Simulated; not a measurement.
# Effect of Li on a K site, symmetric start on KTaO3

The parent structure is a 20-atom supercell of KTaO3 in the cubic perovskite structure (space group Pm-3m, No. 221; a = 3.985 Å) at its relaxed geometry.

One thing is altered: one K atom is replaced by Li, atoms relaxed at fixed cell.

Level of theory: DFT with PBEsol, PAW potentials and a 420 eV plane-wave cutoff, without spin-orbit coupling. Γ-centred 4×4×4 mesh, Fermi–Dirac width 0.01 eV.

The pressure goes from zero to -2.1 GPa and the gap of the supercell goes up by 0.02 eV to 2.16 eV. The energy gained by relaxation amounts to 0.01 eV and the largest displacement of a host atom from its site in the perfect cell amounts to 0.01 Å.

Other magnetic orders, which the real material may have, were not ruled out. In so small a cell the defect repeats every few ångströms: this is an ordered compound, not a dilute defect. The defect started on the symmetric site and kept its symmetry, so it may sit on a saddle. With Ta present, leaving out spin-orbit coupling can change the band edges. Starting moments died away, wholly or in part, for Li on a K site; another magnetic solution may exist. The defect cell is spin-polarised and ends with 0.0 μB.
